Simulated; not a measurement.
Start of a relaxation of MoSe2 on ZnO-ML (MoSe2 trigonal-prismatic (1H); facing atoms over hollows or bridges; ZnO-ML a predicted or substrate-bound sheet, here free; layers strained to one cell):

```yaml
crystal:
  lattice:
    - [3.27111, 0.00000, 0.00000]
    - [-1.63556, 2.83287, 0.00000]
    - [0.00000, 0.00000, 24.69000]
  atoms:
    - { symbol: Zn, position: [0.33333, 0.66667, 0.36452] }
    - { symbol: O, position: [0.66667, 0.33333, 0.36452] }
    - { symbol: Se, position: [0.00000, 0.00000, 0.50020] }
    - { symbol: Mo, position: [0.66667, 0.33333, 0.56784] }
    - { symbol: Se, position: [0.00000, 0.00000, 0.63548] }
```

These are PBE+D3(BJ) (plane waves to 420 eV, PAW) values and carry that method's errors. Spin–orbit coupling is left out; the runs are not spin-polarised. Its k-point mesh 12×12×1, Fermi–Dirac width 0.01 eV. A dipole correction is on.

Held fixed: the whole cell; free forces relaxed under 0.012 eV/Å.

What does it relax into, and how much energy is released?

The energy falls by 0.025 eV, and the end has space group P3m1, which the start had and the run cannot lower; the largest move of an atom within the cell is 0.229 Å (Zn1).

```yaml
crystal:
  lattice:
    - [3.27111, 0.00000, 0.00000]
    - [-1.63556, 2.83287, 0.00000]
    - [0.00000, 0.00000, 24.69000]
  atoms:
    - { symbol: Zn, position: [0.33333, 0.66667, 0.37379] }
    - { symbol: O, position: [0.66667, 0.33333, 0.37224] }
    - { symbol: Se, position: [0.00000, 0.00000, 0.49423] }
    - { symbol: Mo, position: [0.66667, 0.33333, 0.56217] }
    - { symbol: Se, position: [0.00000, 0.00000, 0.63014] }
```
